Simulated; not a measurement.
Base system: HgS in the zinc blende structure (space group F-43m, No. 216; a = 5.9918 Å). Axes: x, y, z lie along the cube axes.

Calculations: PBE, no spin-orbit coupling.

Base values:

The pressure is 0.0 GPa and the shortest interatomic distance comes out as 2.595 Å. The band gap is zero.

It is then changed as follows: biaxial strain −4.38 %, plane normal [110], relaxed out of plane (Cartesian); in-plane vectors clamped, the third vector and the atoms free.

Problem. What happens to the pressure, energy relative to the base, shortest interatomic distance and band gap?

Solution. The pressure (mean of the normal stresses, compression positive) goes from zero to 2.3 GPa; the energy grows by 25 meV/atom; the shortest interatomic distance shrinks by 0.037 Å to 2.558 Å; the band gap stays zero.

With Hg present, leaving out spin-orbit coupling can change the band edges. No phonon test of stability was made. All final runs are without spin polarisation. A zero or small gap of HgS can be the functional's error rather than a property of the material.
